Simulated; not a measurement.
The reference is MoTe2 (space group P6_3/mmc, No. 194; layered, stacked along the Cartesian z axis).

```yaml
crystal:
  lattice:
    - [3.43402, 0.00000, 0.00000]
    - [-1.71701, 2.97395, 0.00000]
    - [0.00000, 0.00000, 13.32941]
  atoms:
    - { symbol: Te, position: [0.66667, 0.33333, 0.38621] }
    - { symbol: Te, position: [0.33333, 0.66667, 0.88621] }
    - { symbol: Te, position: [0.33333, 0.66667, 0.61379] }
    - { symbol: Te, position: [0.66667, 0.33333, 0.11379] }
    - { symbol: Mo, position: [0.66667, 0.33333, 0.75000] }
    - { symbol: Mo, position: [0.33333, 0.66667, 0.25000] }
```

Cartesian axes are those of the cell as printed.

Method: PBEsol-D3(BJ) (plane waves to 420 eV, PAW, without spin-orbit coupling).

Strains are applied to the cell and any free atomic positions relax.

One change was made to it. Results:

The smallest direct gap increases by 0.136 eV to 0.92 eV; the band gap goes up by 0.27 eV (0.33 eV → 0.60 eV); the shortest interatomic distance goes up by 0.0063 Å (2.688 Å → 2.695 Å).

Question: Which of these changes matches the shifts?
A) uniaxial strain ε_zz = +3.00 %
B) uniaxial strain ε_zz = +1.20 %
C) uniaxial strain ε_zz = +1.80 %
D) uniaxial strain ε_zz = +0.60 %

Answer: A, uniaxial strain ε_zz = +3.00 %. For comparison, the band gap in the other runs: uniaxial strain ε_zz = +1.80 % gives 0.49 eV; uniaxial strain ε_zz = +1.20 % gives 0.44 eV; uniaxial strain ε_zz = +0.60 % gives 0.38 eV.

Spin-orbit coupling, missing from the scalar runs, can matter with Te. Stability against distortions was not tested.

The program is an electronic-structure code.
